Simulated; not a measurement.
**A self-consistent single point of AuZn (P4mm, 2 atoms in the cell) with the unnamed code**

Computed with PBE (plane waves, PAW; the unnamed code).

The input file:

Unnamed-code input:
```yaml
crystal:
  lattice:
    - [3.14055000, 0.00000000, 0.00000000]
    - [0.00000000, 3.14055000, 0.00000000]
    - [0.00000000, 0.00000000, 3.14055000]
  atoms:
    - { symbol: Zn, position_ang: [1.57027500, 1.57027500, 1.62027570] }
    - { symbol: Au, position_ang: [0.00000000, 0.00000000, 0.00000000] }
basis:
  ecutwfc: 420.0
kpoints:
  mp_grid: { grid: [11, 11, 11] }
hamiltonian:
  xc: pbe
  pseudopotentials: { kind: paw }
scf:
  occupations: { method: fermi_dirac, width: 0.1 }
output:
  forces: true
  eigenvalues: true
  stress: true
```

The program printed (abridged):

```
WARN dft: RAYON_NUM_THREADS=1 ignored (pool sized by the plan → 1); use --threads N
Pseudopotentials: kind: paw
Pseudopotential: Zn, paw, valence charge 12
Pseudopotential: Au, paw, valence charge 19
Crystal: 2 atoms, lattice volume = 30.975 Å³
Basis set: ecut = 420 eV, 619 PW (Γ), exchange–correlation on 48×48×48 points (8 copies of the dense FFT grid, shifted against one another)
Bands: 20, of which v1, the nominal top of the filled ones, is band 16 counted from 1 (15 counted from 0)
Symmetry: 8 space group operations
Space group: P4mm (ITA 99), of the structure as read, at distance tolerance 3.1e-5 Å
k-points: 126 of 1331 (time reversal used)
Initial density: superposition of atomic densities (neutral atoms: chi_scale 0, normalization atom), corrected by the library's trained network
Initial wavefunctions: pseudopotential atomic-orbital guess
Eigensolver: davidson
Functional: x = pbe(κ = 0.804, μ = 0.2195149727645171), c = pbe(β = 0.06672455060314922)
SCF iter   1: F=—  HF=-16468.762391 eV  |F-HF|=—  |Δ(HF+E_count)|=         —  Δρ=1.81e-3  dr2=9.56e-4  ethr=1.77e-3  ⟨swp⟩=5.1  Hψ=10523  notcnv=0
all-band conjugate gradients solve this SCF's bands
preconditioner: auto → none
SCF iter   2: F=—  HF=-16468.763299 eV  |F-HF|=—  |Δ(HF+E_count)|=   9.09e-4  Δρ=8.51e-4  dr2=1.49e-4  ethr=3.08e-6  ⟨swp⟩=2.2  Hψ=5064  notcnv=0
SCF iter   3: F=—  HF=-16468.763347 eV  |F-HF|=—  |Δ(HF+E_count)|=   4.78e-5  Δρ=2.76e-4  dr2=1.03e-5  ethr=4.82e-7  ⟨swp⟩=2.0  Hψ=3269  notcnv=0
SCF iter   4: F=—  HF=-16468.763348 eV  |F-HF|=—  |Δ(HF+E_count)|=   7.43e-7  Δρ=2.18e-4  dr2=9.67e-6  ethr=3.33e-8  ⟨swp⟩=2.0  Hψ=4069  notcnv=0
SCF iter   5: F=—  HF=-16468.763344 eV  |F-HF|=—  |Δ(HF+E_count)|=   3.41e-6  Δρ=2.33e-5  dr2=1.42e-7  ethr=3.12e-8  ⟨swp⟩=2.0  Hψ=3896  notcnv=0
SCF iter   6: F=-16468.763344 eV  HF=-16468.763344 eV  |F-HF|=2.65e-9  |Δ(HF+E_count)|=   7.88e-9  Δρ=6.56e-6  dr2=4.70e-9  ethr=3.23e-10  ⟨swp⟩=4.8  Hψ=9331  notcnv=0
SCF 1 converged in 6 iterations: F = -16468.763344 eV  dr2 = 4.70e-9
SCF converged after 6 iterations
Free energy (F): -16468.763344 eV
Harris-Foulkes:  -16468.763344 eV  (|F-HF|=2.65e-9)
Internal energy: -16468.748053 eV  (E = F + TS)
E sigma→0 (E₀):  -16468.755699 eV
Entropy (-TS):   -0.015291 eV (-7.645 meV/atom)
Fermi energy:    17.174113 eV
--- Per-component energies (eV) ---
  E_band       = -162.782606
  E_kinetic    = 736.690917
  E_local      = -3238.151638  (includes V_loc(G=0)·N_el)
  E_nonlocal   = 685.913605
  E_hartree    = 1369.191408
  E_xc         = -366.361589
  E_vxc        = -328.821525  (∫ρ·V_xc dr)
  E_paw        = -11533.419686  (= ΣΔE_a)
  E_vpaw       = -756.798914  (= ΣTr[D̂ρ^β])
  E_aug_tail   = 0.001008  (compensation charges beyond the density's cutoff)
  E_ewald      = -4122.612078
  E_smearing   = -0.015291  (= −TS)
  E_closure    = 0.000000  (closes the sum)
  Σ components = -16468.763344   (vs F -16468.763344, Δ=0.00e0)
--- Forces (eV/Å), atoms counted from 1 ---
  atom   1  Zn     0.00000000     0.00000000    -0.19368435
  atom   2  Au     0.00000000     0.00000000     0.19365591
  max |Σ_I F_I| component: 2.84e-5 eV/Å
--- Stress (GPa, compression-positive) ---
        5.858022       0.000000       0.000000
        0.000000       5.858022       0.000000
        0.000000       0.000000       5.740070
  P = ⅓ Tr σ = 5.8187 GPa (58.187 kbar)
  The stress holds the Pulay correction. Without it, at fixed plane waves, as pw.x and ABINIT print it: P = 5.7156 GPa
--- Band table (eV; the first three rows and the last of 126) ---
  k-point 0: bands = ["-88.9923", "-40.4127", "-40.4127", "-40.4118", "6.5189", "9.0463", "9.0510", "9.7559", "9.7591", "9.7591", "11.7448", "11.7514", "13.4535", "13.4535", "13.4559", "22.1962", "22.1962", "22.2095", "26.1406", "29.3129"]
  k-point 1: bands = ["-88.9922", "-40.4151", "-40.4124", "-40.4124", "6.6666", "9.0791", "9.0954", "9.7574", "9.7574", "9.7684", "11.7268", "11.7851", "13.3412", "13.3412", "13.4434", "21.1101", "22.4745", "22.4745", "26.7915", "29.1692"]
  k-point 2: bands = ["-88.9920", "-40.4241", "-40.4117", "-40.4117", "7.0985", "9.1711", "9.2129", "9.7539", "9.7539", "9.8022", "11.6570", "11.8923", "13.0588", "13.0588", "13.4093", "19.1640", "23.2545", "23.2545", "27.3773", "28.7677"]
  k-point 125: bands = ["-88.9893", "-40.4465", "-40.4465", "-40.4456", "9.4424", "9.4815", "9.4824", "10.0566", "10.0568", "10.7205", "10.8199", "10.8219", "14.0075", "14.0084", "18.6615", "19.2764", "20.8226", "20.8322", "21.7202", "23.4567"]
```

The run converged in 6 iterations.

The starting cell has typed, rounded lattice constants, without a prior relaxation at this level. Its lattice was rescaled by up to half a per cent. One atom was moved a little off its site on purpose. Spin-orbit coupling is off. With a pressure of about 6 GPa the cell is away from its equilibrium volume at this level. The unnamed code's pressure includes its estimate of the finite-basis (Pulay) stress.
